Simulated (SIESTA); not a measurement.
**Short convergence ladders for a (100) slab of MnAs (cut from a parent of space group no. 194; 8 atoms in the cell)**

```
CELL_PARAMETERS angstrom
      3.73116     0.00000     0.00000
      0.00000     5.71710     0.00000
      0.00000     0.00000    19.38551
ATOMIC_POSITIONS crystal
  Mn 0.50000 0.00000 0.41666
  Mn 0.50000 0.50000 0.41666
  As 0.00000 0.75000 0.36109
  As 0.00000 0.25000 0.47222
  Mn 0.00000 0.00000 0.58334
  Mn 0.00000 0.50000 0.58334
  As 0.50000 0.75000 0.52778
  As 0.50000 0.25000 0.63891
```
Moments meant for the start (each program seeds them in its own way; μB, in the order of the atoms Mn Mn As As Mn Mn As As): 4.0 4.0 0.0 0.0 4.0 4.0 0.0 0.0.

Base method: GGA PBE, numerical atomic orbitals DZP, PseudoDojo PBE standard norm-conserving potentials (rewritten from UPF to PSML) (SIESTA 5.4.2).

Base settings: XC.functional = GGA; XC.authors = PBE; potentials = PseudoDojo PBE standard; PAO.BasisSize = DZP; PAO.EnergyShift = 0.005 Ry; MeshCutoff = 300 Ry; kgrid.MonkhorstPack = 4 3 1; OccupationFunction = FD; ElectronicTemperature = 1160.45 K; Spin = polarized.

**The vacuum**

The mesh stays at the base's, so the ladder's end is converged at best in this setting alone.

Only quantities that move along the ladder and can be compared are tabulated; forces are left out, as grid noise moves with the cell.

```csv
vacuum between outermost atoms (Å),free energy less the last step's (meV/atom)
3.0,-53.00
5.0,-1.70
7.0,0.57
14.0,0.25
30.0,0.00
```

Smallest vacuum between outermost atoms (Å) that holds the free energy within 2 meV/atom of the last step, with all finer ones: 5.0; the step before is off by 53 meV/atom.

**The k-point mesh**

Only quantities that move along the ladder and can be compared are tabulated.

```csv
kgrid.MonkhorstPack,free energy less the last step's (meV/atom),largest difference of a force vector from the last step's (eV/Å),net moment (μB/atom)
2 1 1,25.27,0.384,1.706
3 2 1,1.71,0.227,1.773
4 3 1,8.95,0.020,1.763
6 4 1,-1.92,0.014,1.763
23 15 1,0.00,0.000,1.765
```

Coarsest kgrid.MonkhorstPack that holds the net moment within 0.02 μB/atom of the last step, with all finer ones: 3 2 1; the step before is off by 0.059 μB/atom.

Coarsest kgrid.MonkhorstPack that holds the forces within 0.01 eV/Å: not settled: the last two steps still differ by 0.014 eV/Å, over half the tolerance, so the ladder does not show it.

Coarsest kgrid.MonkhorstPack that holds the free energy within 5 meV/atom of the last step, with all finer ones: 6 4 1; the step before is off by 8.9 meV/atom.

**The cutoff of the real-space grid**

The mesh stays at the base's, so the ladder's end is converged at best in this setting alone.

Only quantities that move along the ladder and can be compared are tabulated.

| MeshCutoff | free energy less the last step's (meV/atom) | largest difference of a force vector from the last step's (eV/Å) |
|---|---|---|
| 150 Ry (153 Ry used) | -32.25 | 0.013 |
| 210 Ry (211 Ry used) | -13.41 | 0.004 |
| 300 Ry (304 Ry used) | -4.90 | 0.001 |
| 360 Ry (424 Ry used) | -1.57 | 0.000 |
| 600 Ry (610 Ry used) | 0.00 | 0.000 |

Coarsest MeshCutoff that holds the forces within 0.005 eV/Å of the last step, with all finer ones: 210 Ry (211 Ry used); the step before is off by 0.013 eV/Å.

Coarsest MeshCutoff that holds the free energy within 2 meV/atom: not settled: the last two steps still differ by 1.6 meV/atom, over half the tolerance, so the ladder does not show it.

On the base run: the starting cell has typed, rounded lattice constants, without a prior relaxation at this level. The slab is cut from that crystal, and its faces are unrelaxed. Its lattice was rescaled by up to half a per cent. The magnetic order is the one reached from the typed start; others were not searched systematically. Values carry the incompleteness of an atom-centred basis. Without a gap this mesh is coarse (it stands for a supercell whose shortest in-plane vector is 15 Å).
